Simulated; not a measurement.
What uniaxial strain ε_yy = +3.27 % does to LaN

Take LaN in the rock salt structure (space group Fm-3m, No. 225; a = 5.250 Å; a model cell; relaxed with 0.1 eV smearing) as the base. Axes: x, y, z lie along the cube axes.

One thing is altered: uniaxial strain ε_yy = +3.27 %, all other strain components held at zero, atoms relaxed at fixed cell.

Calculations: PBEsol (PAW, no SOC). Γ-centred 19×19×19 mesh, Fermi–Dirac width 0.1 eV.

```tsv
quantity	base	changed	shift
shortest interatomic distance	2.625 Å	2.625 Å	0.000 Å
energy relative to the base (free energy F)	0 meV/atom	+12 meV/atom	+12 meV/atom
pressure (mean of the normal stresses, compression positive)	0.0 GPa	-3.7 GPa	-3.7 GPa
band gap	zero	zero	–
stress (xx, yy, zz, yz, xz, xy; compression positive)	–	(-2.5, -6.2, -2.5, 0.0, 0.0, 0.0) GPa	–
```

Final structure:

```yaml
crystal:
  lattice:
    - [0.00000, 2.71059, 2.62476]
    - [2.62476, 0.00000, 2.62476]
    - [2.62476, 2.71059, 0.00000]
  atoms:
    - { symbol: La, position: [0.50000, 0.50000, 0.50000] }
    - { symbol: N, position: [0.00000, 0.00000, 0.00000] }
```

No phonon test of stability was made. The base started in P3_121 and relaxed to Fm-3m at this level. The final runs are not spin-polarised. A zero or small gap of LaN can be the functional's error rather than a property of the material.
